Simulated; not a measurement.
```
CELL_PARAMETERS angstrom
     18.50000     0.00000     0.00000
      0.00000    19.50000     0.00000
      0.00000     0.00000     6.55849
ATOMIC_POSITIONS crystal
  Cd 0.36509 0.42610 0.99846
  S  0.39606 0.44306 0.38397
  Cd 0.36509 0.57390 0.49846
  S  0.39606 0.55694 0.88397
  Cd 0.50000 0.35220 0.49846
  S  0.50000 0.38613 0.88397
  Cd 0.50000 0.64780 0.99846
  S  0.50000 0.61387 0.38397
  Cd 0.63491 0.42610 0.99846
  S  0.60394 0.44306 0.38397
  Cd 0.63491 0.57390 0.49846
  S  0.60394 0.55694 0.88397
  H  0.29339 0.38684 0.88419
  H  0.33800 0.41126 0.46660
  H  0.29339 0.61316 0.38419
  H  0.33800 0.58874 0.96660
  H  0.50000 0.27366 0.38418
  H  0.50000 0.32252 0.96661
  H  0.50000 0.72634 0.88418
  H  0.50000 0.67748 0.46661
  H  0.70661 0.38684 0.88419
  H  0.66200 0.41126 0.46660
  H  0.70661 0.61316 0.38419
  H  0.66200 0.58874 0.96660
```

Method: PBE (plane waves to 420 eV, PAW). Mesh 1×1×6. No spin polarisation. Periodic along z alone, with about 11 Å of vacuum beside it. An idealised model, cut from the bulk lattice. Only distortions within the start's symmetry and period were free.

### Question
Tabulate the two highest filled and two lowest empty levels along the axis, from the valence top.

### Answer
```tsv
k (2π/c)	v2 (eV)	v1 (eV)	c1 (eV)	c2 (eV)
0.000	0.00	0.00	3.94	4.52
0.042	0.00	0.00	3.94	4.52
0.083	-0.01	-0.01	3.93	4.54
0.125	-0.02	-0.02	3.92	4.56
0.167	-0.03	-0.03	3.91	4.54
0.208	-0.04	-0.04	3.91	4.44
0.250	-0.06	-0.06	3.92	4.36
0.292	-0.08	-0.08	3.96	4.29
0.333	-0.10	-0.10	4.01	4.25
0.375	-0.12	-0.12	4.08	4.24
0.417	-0.14	-0.14	4.17	4.25
0.458	-0.17	-0.17	4.28	4.29
0.500	-0.19	-0.19	4.35	4.35
```
